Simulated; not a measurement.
The reference is TeS₂ in the CdI2 type structure (space group P-3m1, No. 164; a = 3.7429 Å, c = 5.4617 Å; a hypothetical phase, not in the database extracts checked; layered).

Level of theory: PBEsol-D3(BJ), without spin-orbit coupling.

It is then changed as follows: the layers are restacked (one layer a cell, next layer shifted by a/√3 the other way, start R-3m; a/√3 is a third of the long diagonal of a hexagonal layer's cell, and shifts in brackets are in units of the in-plane vectors) and relaxed.

Starting cell:

```
CELL_PARAMETERS angstrom
     -3.74295     0.00000     0.00000
     -1.87147    -3.24149     0.00000
     -1.87147    -1.08050     5.46174
ATOMIC_POSITIONS crystal
  S  0.33333 0.33333 0.00000
  Te 0.90489 0.90489 0.28533
  S  0.47644 0.47644 0.57067
```

### Question
What does the calculation give for the gap between layers and energy relative to the base after the change?

### Answer
The gap between layers is 3.17 Å; the energy goes up by 0.06 eV/atom (to 0.01 eV only: unlike meshes or grids).

With Te present, leaving out spin-orbit coupling can change the band edges. Whether these cells are dynamically stable was not tested. The final runs are not spin-polarised. The zero or small gap of TeS2 can change with the level of theory.
